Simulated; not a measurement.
# How the lattice constant a of ZnS (R3m, No. 160, 36 atoms in the cell; start mp-1198139; a measured phase of this formula has another space group) moves with the method

No measured value is used here.

```
level (code)           value (Å)
---------------------  ---------
LDA               3.743
PBE                 ___
PBEsol            3.786
r²SCAN+rVV10      3.795
```

Fill in the missing entries.


- PBE, value (Å): 3.848

PBE: the relaxation could not lower the start's symmetry, so the cell can be a saddle point above a distorted one. Cutoffs differ between the levels. The program's density-functional and Hartree–Fock values are scalar-relativistic unless marked +SOC, with PAW data made under PBE.

A start named mp-… is a Materials Project structure, which need not be a measured phase.
